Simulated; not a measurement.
Base system: K2Te in the anti-fluorite structure (space group Fm-3m, No. 225).

```
K2Te
1.0
    0.00000     4.04545     4.04545
    4.04545     0.00000     4.04545
    4.04545     4.04545     0.00000
K Te
2 1
Cartesian
  2.02273   2.02273   2.02273
  6.06818   6.06818   6.06818
  0.00000   0.00000   0.00000
```

Cartesian axes are those of the cell as printed.

Level of theory: PBEsol (plane waves to 420 eV, PAW, without spin-orbit coupling).

The change: an isotropic linear strain of +1.50 %, atoms relaxed at fixed cell.

Question: Predict the stress tensor and what it implies for the stiffness.

Answer: Stress of the strained cell less that of the base (GPa, compression positive):
```
  -0.58    0.00    0.00
   0.00   -0.58    0.00
   0.00    0.00   -0.58
```

Then B = −ΔP/(ΔV/V₀) with ΔV/V₀ = 0.0457 gives secant stiffness values (nonlinear terms included at this strain): B ≈ 13 GPa.

No phonon test of stability was made.

The program is a first-principles code.
